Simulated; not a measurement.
Step by step: surface energy of the Ru(1 0 -1 0) slab, the mean of its two faces

Subject: the surface energy of the Ru(1 0 -1 0) slab, the mean of its two faces. Reaction: 10 Ru (hcp) → cell A.

A: a slab of Ru (hcp, P6₃/mmc) cut along (1 0 -1 0), 10 atoms, rectangular cell of 2.72 × 4.29 Å (11.7 Å²), symmetry Pmmn within 0.02 Å, 10.0 Å thick under 16 Å of vacuum, in-plane vectors held at the crystal's; planes from bottom to top: Ru × 10; all atoms within 0.5 Å of the crystal's sites, in a cell too small to show a reconstruction; spin state with PBE: run without spin.

Setting: static, neutral cells (PAW) whose structures rest at the PBE level. The program runs with its PAW set soft_1. Other levels take these structures. The lattices are those relaxed with PBE, so at other levels the solids can be strained, which adds to the spread. A D4 dispersion term was computed beside r2SCAN and is taken off here; LDA was run without one.

Total energies of the cells in eV, at zero smearing width. They compare only within one column; the weights balance every element.

```csv
cell,atoms,weight,r2SCAN,LDA
A: Ru(1 0 -1 0) slab,10,+1,-58902.73750,-57577.79402
Ru (hcp),2,−5,-11781.47442,-11516.58841
```

r2SCAN: (-58902.73750) − 5 × (-11781.47442) = 4.6346 eV; dividing by 2 × 11.687 Å² and converting at 16.022 J/m² per eV/Å² gives 3.18 J/m².

LDA: (-57577.79402) − 5 × (-11516.58841) = 5.1480 eV; dividing by 2 × 11.687 Å² and converting at 16.022 J/m² per eV/Å² gives 3.53 J/m².
